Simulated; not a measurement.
Sc on the 1x1 (0001) surface of hexagonal WC (cut with top plane W), one in a 2x1 cell, energies for each (14.8 Å²). Energies are against an atom of hcp Sc, without zero-point or thermal terms; each row is named by its start. All four starts relax to the same kind of site, between a W-W bridge and a hollow, so the equal energies don't mean that the starting sites bind equally. The Sc atoms form close rows, 2.9 Å apart, and the energies include their interaction.

Level of theory: PBE (plane waves to 420 eV, PAW).

Model: 14-atom slab plus the Sc atom, 8.4 Å thick at the start under the adsorbate (thin: gaps and levels are the slab's own), 6x12x1 mesh, Fermi-Dirac 0.1 eV, dipole correction, 6 atoms held, the rest relaxed; each run with such symmetry as its start has; no spin, no spin-orbit, no U, no dispersion correction.

A negative adsorption energy means that the adsorbate is more stable on the surface than in its reference. Heights count from the host atoms within 0.3 Å of the top one.

```tsv
starting site	E_ads (eV)	height (Å)	nearest host atom (Å)	bonded to	Δ work function (eV)	lateral drift (Å)
top W	-0.04	2.32	W 2.77	2 W	-1.75	2.2
over C at depth 1.4 Å	-0.04	2.32	W 2.77	2 W	-1.75	1.2
hollow W-W-W	-0.04	2.32	W 2.77	2 W	-1.74	0.5
bridge W-W (span 2.9 Å)	-0.04	2.32	W 2.77	2 W	-1.74	0.3
```
